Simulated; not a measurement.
Solutes at Σ3 (112) [1-10] symmetric tilt in Al (fcc). One solute atom a bicrystal cell (high coverage: along the tilt axis the solutes form unbroken rows, 2.86 Å from one to the next, so their energies include solute–solute contact), four sites within some 1.5 Å of a boundary against the site farthest from both (5 Å or so); the lowest of the four is given, negative where the solute is drawn in.

Candidates: one Al atom replaced by Si; one Al atom replaced by Fe; one Al atom replaced by Na; one Al atom replaced by Li. Scalar-relativistic, no spin-orbit coupling.

### Question
Order them by segregation energy (lowest first) at the level PBE.

### Answer
one Al atom replaced by Fe (-0.39 eV), one Al atom replaced by Na (-0.24 eV), one Al atom replaced by Si (-0.098 eV), one Al atom replaced by Li (0.030 eV)
